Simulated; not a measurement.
A one-dimensional Mg body, 11 atoms a period, stretched and compressed along its axis from its relaxed period of 11.153 Å, atoms relaxed at each length.

```
CELL_PARAMETERS angstrom
     14.50000     0.00000     0.00000
      0.00000    14.50000     0.00000
      0.00000     0.00000    11.15260
ATOMIC_POSITIONS crystal
  Mg 0.60570 0.50000 0.00000
  Mg 0.42706 0.58157 0.09091
  Mg 0.48238 0.39313 0.18181
  Mg 0.58854 0.55833 0.27274
  Mg 0.39414 0.53039 0.36362
  Mg 0.54254 0.40180 0.45456
  Mg 0.54254 0.59820 0.54544
  Mg 0.39414 0.46961 0.63638
  Mg 0.58854 0.44167 0.72726
  Mg 0.48238 0.60687 0.81819
  Mg 0.42706 0.41843 0.90909
```

Method: PBE (plane waves to 420 eV, PAW). Mesh 1×1×6, coarse for a one-dimensional metal at this smearing: the energies of a few meV and the flat force under compression may change on a denser one. No spin polarisation. One-dimensional cell, images about 11 Å apart. A hypothetical model. Only distortions within the start's symmetry and period were free. Pairing along the axis, which can open a gap, is among the distortions not tried. Buckling under compression is shut out by symmetry and the short period. Energies are free energies at a Fermi–Dirac width of 0.05 eV, from the unstrained cell.

```
strain (%)  energy (meV a period)  axial force (nN)
----------  ---------------------  ----------------
-3.0                          +23             -0.14
-1.5                           +9             -0.14
0.0                             0              0.00
+1.5                          +12             +0.23
+3.0                          +45             +0.42
+6.0                         +159             +0.65
```
